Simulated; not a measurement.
Starting structure for a constructed model of the (110) surface of bcc W, a layer of V in place of the third plane (bottom of the slab: a bare face, its two planes held).

```yaml
crystal:
  lattice:
    - [2.75768, 0.00000, 0.00000]
    - [-0.91923, 2.59996, 0.00000]
    - [0.00000, 0.00000, 27.50000]
  atoms:
    - { symbol: W, position: [0.50000, 0.50000, 0.29727] }
    - { symbol: W, position: [0.00000, 0.00000, 0.37915] }
    - { symbol: W, position: [0.50000, 0.50000, 0.46102] }
    - { symbol: V, position: [0.00000, 0.00000, 0.54094] }
    - { symbol: W, position: [0.50000, 0.50000, 0.62085] }
    - { symbol: W, position: [0.00000, 0.00000, 0.70273] }
```

All values below come from PBE (plane waves to 420 eV, PAW).

Slab: 6 atoms, 11.2 Å thick at the start with caps and adatoms (thin: gaps and levels are the slab's own); k 14x14x1, smearing 0.1 eV, dipole-corrected; 2 atoms held, the rest relaxed; held to the start's symmetry, so lower structures may exist; spin-polarised, no spin-orbit, no U. Held atoms (counted from 1): 1, 2.

Q: Which atoms move most when this structure relaxes, how far, and what energy is gained?

A: the energy falls by 0.072 eV. In PBE it lies 0.04 eV a 1x1 cell over the lowest computed structure of the same composition (a layer of V in place of the second plane). Moves over a fifth of the largest (Å, atoms counted from 1):

```tsv
atom	Δx	Δy	Δz
W6	0.00	0.00	-0.24
W5	0.00	0.00	-0.15
V4	0.00	0.00	-0.09
```

Path of the relaxation:

```
step  E − E_final (eV)  largest force component (eV/Å)
----  ----------------  ------------------------------
1                0.072                           0.721
2                0.060                           0.989
3                0.005                           0.215
4                0.000                           0.023
5                0.000                           0.001
```
